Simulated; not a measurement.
Take GaN in the wurtzite structure (space group P6_3mc, No. 186; a = 3.2186 Å, c = 5.2435 Å) as the base.

(Cell as relaxed with PBE.)

Levels (PAW, earlier PAW set): PBE (420 eV, no SOC); r2SCAN (500 eV, no SOC).

Each level relaxes its own structure.

```csv
base,PBE,r2SCAN
volume per atom,11.76 Å³,11.37 Å³
lattice parameter a,3.219 Å,3.183 Å
band gap,1.71 eV,2.35 eV
```

Modification: every N is replaced by C, then cell and atoms are relaxed.

```tsv
quantity	PBE	r2SCAN
volume per atom	12.91 Å³	?
c/a ratio	1.731	?
```

### Question
Predict the r2SCAN column.

### Answer

- volume per atom, r2SCAN: 12.57 Å³
- c/a ratio, r2SCAN: 1.738

PBE's volume per atom lies 0.34 Å³ above r2SCAN's (2.7 %); PBE's c/a ratio lies 0.007 below r2SCAN's. Neither level is exact; r2SCAN is the comparison here, not a measurement.

Stability against distortions was not tested. As relaxed here, GaC is a hypothetical phase, not in the database extracts checked. The final runs are not spin-polarised.
